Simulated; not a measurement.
Input:

```
ZnCu
1.0
    4.20962     0.00000     0.00000
    2.10481     3.64564     0.00000
    2.10481    -1.21521     1.70799
Zn Cu
1 1
Direct
  0.00000   0.50000   0.50000
  0.00000   0.00000   0.00000
```

No spin polarisation.

The values are results of PBE (PAW, no spin-orbit coupling), not measurements. Settings: 19×19×19 k-points, 0.1 eV Fermi–Dirac smearing.

**Question.** Predict the space group, band gap and pressure.

**Answer.** 
* **Space group**: R-3m (No. 166)
* **Band gap**: zero
* **Pressure (mean of the normal stresses, compression positive)**: -0.7 GPa

The cells carry an imposed strain or load. Stability against distortions was not tested. The final runs are not spin-polarised. The cell was made from ZnCu in the CsCl type structure (space group Pm-3m, No. 221) by this change: biaxial strain +0.42 %, plane normal [111], relaxed out of plane.
